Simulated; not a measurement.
Several settings converged on NiSi2 (I4mm, 3 atoms in the cell)

```yaml
crystal:
  lattice:
    - [0.00000, 2.69688, 2.69688]
    - [2.69688, 0.00000, 2.69688]
    - [2.69688, 2.69688, 0.00000]
  atoms:
    - { symbol: Si, position: [0.25000, 0.25000, 0.25000] }
    - { symbol: Si, position: [0.75000, 0.75000, 0.75000] }
    - { symbol: Ni, position: [0.00927, 0.00927, 0.99073] }
```

Base method: PBE (plane waves, PAW).

Base settings: basis.ecutwfc = 420 eV; kpoints.mp_grid.grid = 11 11 11; hamiltonian.xc = pbe; hamiltonian.pseudopotentials = {kind: paw} (the program's default PAW files); scf.occupations.method = gaussian; scf.occupations.width = 0.1 eV.

The count of work is k-points × plane waves × bands × iterations; it is no time. 

**The cutoff for other potential files**

Level: DFT, PBE, plane waves, harder PAW files (source: dft).

In this ladder: hamiltonian.pseudopotentials = {kind: paw, source: dft}.

The second cell is the first with its lattice scaled by 0.98.

The mesh stays at the base's, so the ladder's end is converged at best in this setting alone.

The first pressure column holds the program's estimate of the finite-basis (Pulay) stress, which hides part of the cutoff error; the other is without it.

Only quantities that move along the ladder and can be compared are tabulated.

| basis.ecutwfc | free energy less the last step's (meV/atom) | energy of the compressed cell less the first (meV/atom) | pressure (GPa) | pressure without the Pulay estimate (GPa) | count of work / last |
|---|---|---|---|---|---|
| 415 eV | 3121.91 | 26.29 | 2.43 | -190.02 | 0.11 |
| 505 eV | 580.58 | 47.98 | 4.73 | -41.05 | 0.11 |
| 645 eV | 32.72 | 48.74 | 4.64 | 0.70 | 0.21 |
| 780 eV | 1.06 | 48.26 | 4.58 | 4.40 | 0.27 |
| 920 eV | 0.15 | 48.25 | 4.58 | 4.58 | 0.35 |
| 1105 eV | 0.10 | 48.24 | 4.58 | 4.58 | 0.47 |
| 1380 eV | 0.05 | 48.24 | 4.58 | 4.58 | 0.66 |
| 1840 eV | 0.00 | 48.24 | 4.58 | 4.58 | 1.0 |

Coarsest basis.ecutwfc that holds the free energy within 0.5 meV/atom of the last step, with all finer ones: 920 eV, at 0.35 of the last step's count of work; the step before is off by 1.1 meV/atom.

Coarsest basis.ecutwfc that holds the pressure within 0.05 GPa of the last step, with all finer ones: 780 eV, at 0.27 of the last step's count of work; the step before is off by 0.06 GPa.

Coarsest basis.ecutwfc that holds the pressure without the Pulay estimate within 0.2 GPa of the last step, with all finer ones: 780 eV, at 0.27 of the last step's count of work; the step before is off by 3.9 GPa.

The energy difference between the two cells stays within 1 meV/atom of the last step's from 505 eV on, the total only from 920 eV on: much of the error is common to both cells and cancels.

At the lowest cutoff the pressure without the Pulay estimate lies 195 GPa under the last step's, the usual sign of Pulay stress in an incomplete plane-wave basis.

**The density cutoff**

The second cell is the first with its lattice scaled by 0.98.

The mesh stays at the base's, so the ladder's end is converged at best in this setting alone.

Only quantities that move along the ladder and can be compared are tabulated.

| basis.ecutrho_ratio | free energy less the last step's (meV/atom) | energy of the compressed cell less the first (meV/atom) | pressure (GPa) |
|---|---|---|---|
| 2 | -3.28 | 49.26 | 4.87 |
| 3 | -0.05 | 48.31 | 4.59 |
| 4 | 0.00 | 48.31 | 4.59 |
| 5 | 0.00 | 48.31 | 4.59 |
| 6 | 0.00 | 48.31 | 4.59 |
| 8 | 0.00 | 48.31 | 4.59 |
| 10 | 0.00 | 48.31 | 4.59 |
| 12 | 0.00 | 48.31 | 4.59 |
| 16 | 0.00 | 48.31 | 4.59 |

Coarsest basis.ecutrho_ratio that holds the pressure within 0.2 GPa of the last step, with all finer ones: 3; the step before is off by 0.28 GPa.

Coarsest basis.ecutrho_ratio that holds the energy of the compressed cell less the first within 0.5 meV/atom of the last step, with all finer ones: 3; the step before is off by 0.95 meV/atom.

Coarsest basis.ecutrho_ratio that holds the free energy within 0.5 meV/atom of the last step, with all finer ones: 3; the step before is off by 3.3 meV/atom.

The energy difference between the two cells stays within 1 meV/atom of the last step's from 2 on, the total only from 3 on: much of the error is common to both cells and cancels.

On the base run: the starting cell has typed, rounded lattice constants, without a prior relaxation at this level. Its lattice was rescaled by up to half a per cent. One atom was moved a little off its site on purpose. Spin polarisation is off. In the base run, with a pressure of about 5 GPa the cell is away from its equilibrium volume at this level.

Keys are those of the program.
